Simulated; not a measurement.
Here is the system:

End structure of the (10-10) surface of wurtzite CdS in its 1x1 cell (cut with top plane Cd + S, bottom plane Cd + S), outermost plane spacing 1.21 Å in the ideal cut:

```xyz
16
Lattice="4.1963 0.0000 0.0000 0.0000 6.8290 0.0000 0.0000 0.0000 28.5000" Properties=species:S:1:pos:R:3 pbc="T T T"
Cd     2.0982     7.1566     8.7604
S      2.0982     2.6391     8.0060
Cd     0.0000     3.3232     9.2497
S      0.0000     5.9390     9.4520
Cd     0.0000     6.7752    11.9169
S      0.0000     2.5141    11.7533
Cd     2.0982     3.3303    12.9718
S      2.0982     5.9091    13.0895
Cd     2.0982     6.7448    15.5282
S      2.0982     2.4946    15.4105
Cd     0.0000     3.3607    16.5831
S      0.0000     5.9286    16.7467
Cd     0.0000     6.7377    19.2503
S      0.0000     2.5245    19.0480
Cd     2.0982     3.7422    19.7396
S      2.0982     6.0535    20.4940
```

Slab: 16 atoms, Cd8S8, 12.1 Å thick at the start; k 4x3x1, smearing 0.025 eV, dipole-corrected; single point; on the structure that PBE left under its start's symmetry; no spin, no spin-orbit, no U.

Q: What electron affinity (the ionisation potential less the bulk band gap) does HSE06, at the PBE geometry run with an electronic-structure code give?

A: 4.62 eV

Q: What is the computed ionisation potential (bulk valence edge below the top vacuum level) (HSE06, at the PBE geometry)?

A: 6.76 eV

Q: Give the surface energy (mean of both faces) at the level HSE06, at the PBE geometry.

A: 22 meV/Å²
